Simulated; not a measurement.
The reference is Cu in the fcc (Cu type) structure (space group Fm-3m, No. 225; a = 3.6297 Å).

The other end (x = 1) is Au in the fcc (Cu type) structure (space group Fm-3m, No. 225): 17.96 Å³/atom, gap zero.

The values are results of PBE/PAW, without spin-orbit coupling, not measurements.

Before the change:

- Shortest interatomic distance = 2.567 Å

Now apply this change: a fraction x = 0.667 of the Cu sites is given to Au, ordered in a cell of 3 atoms (starting symmetry P-3m1) and fully relaxed.

Starting cell:

```xyz
3
Lattice="-1.9983 0.0000 -1.9983 1.9983 -1.9983 0.0000 -3.9966 -3.9966 3.9966" Properties=species:S:1:pos:R:3 pbc="T T T"
Au     0.0000     0.0000     0.0000
Cu    -1.9983    -3.9966     1.9983
Au    -1.9983    -1.9983     0.0000
```

**Question.** Estimate the effect on the deviation of the volume from the linear and shortest interatomic distance.

**Answer.** The deviation of the volume from the linear (Vegard-type) interpolation comes out as +1.7 %; the shortest interatomic distance rises by 0.126 Å (2.567 Å → 2.693 Å).

Each cell is one ordered arrangement of few atoms, which overstates ordering effects compared with a random alloy. No phonon test of stability was made. All final runs are without spin polarisation.
